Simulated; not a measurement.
Band offset of InP/MgSe (11-20) on InP by the potential line-up, from a (11-20) superlattice of 7 layers of InP and 7 of MgSe (both in the wurtzite type), in-plane lattice that of InP; the cell holds In14P14Mg14Se14 (InP and MgSe held in this type, which need not be the stable form). Offsets are the edge of MgSe less that of InP.

Levels used, each named beside its values: PBE (plane waves to 420 eV, PAW); HSE06 (plane waves to 420 eV, PAW). Geometries and values that name no level are of the first. Scalar-relativistic, without spin–orbit coupling; PBE gaps are too small against experiment. Its k-point mesh 4×4×1, Fermi–Dirac width 0.01 eV. HSE06 ran on meshes of its own (3×3×1, 3×3×5); its edges and gaps are taken over the mesh and over extra points off it, mostly where PBE has its edges.

| quantity (eV) | InP | MgSe |
|---|---|---|
| valence edge over the bulk's mean potential (HSE06) | 2.852 | -0.344 |
| conduction edge over the same (HSE06) | 4.104 | 3.207 |

In the superlattice the mean electrostatic potential energy in MgSe lies +1.732 eV against that in InP (PBE).

Work out the offsets and the type of alignment.

Valence: -0.344 − (2.852) + (+1.732) = -1.464 eV. Conduction: 3.207 − (4.104) + (+1.732) = +0.835 eV. The junction is type I (straddling).
